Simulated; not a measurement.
# H interstitial in 3C silicon carbide

The numbers are results of PBE, PAW (plane waves to 420 eV), not measurements. A 2×2×2 supercell of 64 sites was used; the energies come from a 2×2×2 shifted sampling of its zone. Site at the start: void with 4Si nearest. Charged cells carry a point-charge image correction with potential alignment at far atoms. Dielectric constants: PBE linear response of the host. Host gap at this level: 1.37 eV. Finite-size and sampling errors can reach tenths of an eV here. PBE underestimates the host's gap, which shifts levels and can delocalise carriers. Spin–orbit coupling is left out. Each state is the lowest found from its start.

Formation energies E_f are given with the Fermi level at the valence-band maximum. Chemical conditions: C-rich (Δμ(H) = -0.32 eV, bounded by CH4 molecule; only phases computed here count, gases as isolated molecules at 0 K); Si-rich (Δμ(H) = -0.22 eV, bounded by CH4 molecule; only phases computed here count, gases as isolated molecules at 0 K). Reference phases: H: H2 molecule in a box.

The name describes the start; the neighbours show where the added atom ended.

```json
[
 {"charge": "+1", "moment (μB)": "not spin-polarised", "largest move off a lattice site (Å)": "0.13", "neighbours of the added atom at the end (Å)": "C 1.12, Si 1.90, Si 1.94, Si 2.11, C 2.17, C 2.21, C 2.38", "image correction with alignment (eV)": "0.22", "E_f, C-rich (eV)": "1.37", "E_f, Si-rich (eV)": "1.27"},
 {"charge": "0*", "moment (μB)": "1.0", "largest move off a lattice site (Å)": "0.63", "neighbours of the added atom at the end (Å)": "C 1.09, Si 1.71, Si 2.36, Si 2.37, Si 2.38", "image correction with alignment (eV)": "–", "E_f, C-rich (eV)": "–", "E_f, Si-rich (eV)": "–"},
 {"charge": "−1*", "moment (μB)": "not spin-polarised", "largest move off a lattice site (Å)": "0.73", "neighbours of the added atom at the end (Å)": "C 1.09, Si 1.80, Si 2.37, Si 2.38, Si 2.38", "image correction with alignment (eV)": "–", "E_f, C-rich (eV)": "–", "E_f, Si-rich (eV)": "–"}
]
```

* At this level the carrier isn't localised at the defect: at charge 0 electrons occupy the conduction band; at charge −1 electrons occupy the conduction band. Such a state is shallow or no state of the defect, and this cell gives it no level.

No other site or start that was run ended lower by more than 0.1 eV.
